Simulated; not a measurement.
**BaZrO3, response to strain**

Start from BaZrO₃ in the cubic perovskite structure (space group Pm-3m, No. 221; a = 4.1806 Å). Axes: x, y, z lie along the cube axes.

Strains are applied to the cell and any free atomic positions relax.

Level of theory: Kohn–Sham DFT with the PBEsol functional, run with PAW and 420 eV plane waves, no SOC.

Notes on the quantities. band gap: an upper bound: an edge found on the path is not a true extremum; the base alone; pressure: mean of the normal stresses, compression positive; energy relative to the base: free energy F.

```json
[
 {"case": "base", "band gap": "3.17 eV", "pressure": "-0.01 GPa", "energy relative to the base": "0 meV/atom"},
 {"case": "tensor shear ε_xy = +0.33 %", "band gap": "3.15 eV", "pressure": "0.00 GPa", "energy relative to the base": "+0.1 meV/atom"},
 {"case": "tensor shear ε_xy = +2.00 %", "band gap": "3.00 eV", "pressure": "0.07 GPa", "energy relative to the base": "+6.2 meV/atom"},
 {"case": "tensor shear ε_xy = +1.00 %", "band gap": "3.09 eV", "pressure": "0.01 GPa", "energy relative to the base": "+1.5 meV/atom"},
 {"case": "tensor shear ε_xy = +1.67 %", "band gap": "3.03 eV", "pressure": "0.05 GPa", "energy relative to the base": "+4.3 meV/atom"},
 {"case": "tensor shear ε_xy = +1.33 %", "band gap": "3.06 eV", "pressure": "0.03 GPa", "energy relative to the base": "+2.7 meV/atom"},
 {"case": "tensor shear ε_xy = +0.67 %", "band gap": "3.12 eV", "pressure": "0.00 GPa", "energy relative to the base": "+0.7 meV/atom"}
]
```

No phonon test of stability was made.
